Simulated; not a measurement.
Method: PBE (plane waves to 420 eV, PAW).

Electrostatic potential energy of an electron, averaged over planes parallel to the surface, in eV from the Fermi level, for a constructed model of the (111) surface of fcc Ni, ferromagnetic, a layer of Cr in place of the second plane (bottom of the slab: a bare face, its two planes held):

| z (Å) | V (eV) |
|---|---|
| 3.83 | 5.07 |
| 4.12 | 5.07 |
| 4.42 | 5.07 |
| 4.71 | 5.07 |
| 5.01 | 5.06 |
| 5.30 | 5.04 |
| 5.59 | 5.00 |
| 5.89 | 4.92 |
| 6.18 | 4.74 |
| 6.48 | 4.35 |
| 6.77 | 3.52 |
| 7.07 | 1.73 |
| 7.36 | -3.37 |
| 7.66 | -12.84 |
| 7.95 | -19.85 |
| 8.24 | -19.36 |
| 8.54 | -11.75 |
| 8.83 | -2.93 |
| 9.13 | -0.28 |
| 9.42 | -4.67 |
| 9.72 | -13.98 |
| 10.01 | -20.32 |
| 10.31 | -19.02 |
| 10.60 | -10.99 |
| 10.89 | -2.48 |
| 11.19 | -0.46 |
| 11.48 | -5.55 |
| 11.78 | -14.89 |
| 12.07 | -20.50 |
| 12.37 | -18.30 |
| 12.66 | -9.79 |
| 12.96 | -1.72 |
| 13.25 | -0.25 |
| 13.54 | -5.38 |
| 13.84 | -14.74 |
| 14.13 | -20.46 |
| 14.43 | -18.49 |
| 14.72 | -10.21 |
| 15.02 | -2.48 |
| 15.31 | -1.99 |
| 15.61 | -8.20 |
| 15.90 | -15.13 |
| 16.19 | -17.96 |
| 16.49 | -16.85 |
| 16.78 | -11.45 |
| 17.08 | -4.12 |
| 17.37 | -1.95 |
| 17.67 | -7.81 |
| 17.96 | -16.69 |
| 18.26 | -20.70 |
| 18.55 | -16.85 |
| 18.84 | -7.74 |
| 19.14 | -0.23 |
| 19.43 | 2.44 |
| 19.73 | 3.59 |
| 20.02 | 4.13 |
| 20.32 | 4.39 |
| 20.61 | 4.51 |
| 20.91 | 4.56 |
| 21.20 | 4.59 |
| 21.49 | 4.60 |
| 21.79 | 4.61 |
| 22.08 | 4.61 |
| 22.38 | 4.61 |
| 22.67 | 4.61 |

Model: 6-atom slab, 10.3 Å thick at the start (thin: gaps and levels are the slab's own), 17x17x1 mesh, Fermi-Dirac 0.1 eV, dipole correction, 2 atoms held, the rest relaxed; symmetry of the start imposed; spin-polarised, ending with about 2.4 μB a cell; orders that need a larger cell were not tried, no spin-orbit, no U. It is one candidate, not shown to be the stable structure of the face.

Q: The surface cell has an area of 5.36 Å². What dipole along the normal does the step between the two vacuum levels imply?

A: the top vacuum level lies 0.46 eV below the bottom one; p = −ε₀ A ΔV (ε₀ = 0.005526 e/(V·Å)) gives 0.01 e·Å a cell.
